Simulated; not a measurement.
The (100) surface of fcc Ca in its 1x1 cell, outermost plane spacing 2.77 Å in the ideal cut

All values below come from PBE (plane waves to 420 eV, PAW).

Model: 5-atom slab, 11.1 Å thick at the start, 10x10x1 mesh, Fermi-Dirac 0.1 eV, dipole correction, all atoms relaxed; start symmetry kept, larger cells not searched; no spin, no spin-orbit, no U.

```yaml
surface energy (mean of both faces): 0.46 J/m^2
surface_energy_before_relaxation: 0.46 J/m²
work_function_of_the_top_face: 2.77 eV
energy_released_by_relaxation: 0.006 eV
cost: about 80 core-seconds (a rough figure)
```
